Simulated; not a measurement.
TeO2 (P2₁2₁2₁, No. 19) was calculated with r²SCAN-D4 (PAW).

Settings: plane-wave cutoff 560 eV, 8×8×4 k mesh (along the axes of the cell as run), Fermi–Dirac smearing 0.01 eV, scalar-relativistic PAW data made under PBE.

Cell (relaxed at this level):

```yaml
crystal:
  lattice:
    - [4.37809, 0.00000, 0.00000]
    - [0.00000, 4.84062, 0.00000]
    - [0.00000, 0.00000, 8.69514]
  atoms:
    - { symbol: Te, position: [0.12450, 0.97275, 0.10166] }
    - { symbol: Te, position: [0.62450, 0.52725, 0.89834] }
    - { symbol: Te, position: [0.87550, 0.47275, 0.39834] }
    - { symbol: Te, position: [0.37550, 0.02725, 0.60166] }
    - { symbol: O, position: [0.17647, 0.76029, 0.27769] }
    - { symbol: O, position: [0.67647, 0.73971, 0.72231] }
    - { symbol: O, position: [0.82353, 0.26029, 0.22231] }
    - { symbol: O, position: [0.32353, 0.23971, 0.77769] }
    - { symbol: O, position: [0.72577, 0.85812, 0.03943] }
    - { symbol: O, position: [0.22577, 0.64188, 0.96057] }
    - { symbol: O, position: [0.27423, 0.35812, 0.46057] }
    - { symbol: O, position: [0.77423, 0.14188, 0.53943] }
```

Problem. What does this level give for the bulk modulus B0, band gap, smallest direct gap on the k points sampled and direct gap at Γ?

Solution. 
* **bulk modulus B0**: 31.8 GPa
* **band gap**: 3.53 eV
* **smallest direct gap on the k points sampled**: 3.65 eV
* **direct gap at Γ**: 4.36 eV

Note: the bulk modulus comes from volumes at which shape and atoms were relaxed.

Spin–orbit coupling is not included.

The program is a code for electronic structure.
